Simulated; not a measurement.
Functionals compared on the (100) surface of rock-salt TiC, Hf on all Ti sites of the second plane (bottom of the slab: a bare face, its two planes held), in the program (plane waves, PAW). The structure was relaxed with PBE; the other rows are single points on it. Cutoff 420 eV.

Model: 12-atom slab, 11.0 Å thick at the start with caps and adatoms (thin: gaps and levels are the slab's own), 12x12x1 mesh, Fermi-Dirac 0.1 eV, dipole correction, 4 atoms held, the rest relaxed; symmetry of the start imposed; no spin, no spin-orbit, no U. In PBE it lies 0.17 eV a 1x1 cell over the lowest computed structure of the same composition (Hf on all Ti sites of the top plane). These notes are the PBE run's.

```json
[
 {"functional": "PBE", "work function of the top face (eV)": "4.55", "rough cost of the single point": "–"},
 {"functional": "RPBE", "work function of the top face (eV)": "4.40", "rough cost of the single point": "about 28 core-seconds (a rough figure)"}
]
```

The program is a code for electronic structure.
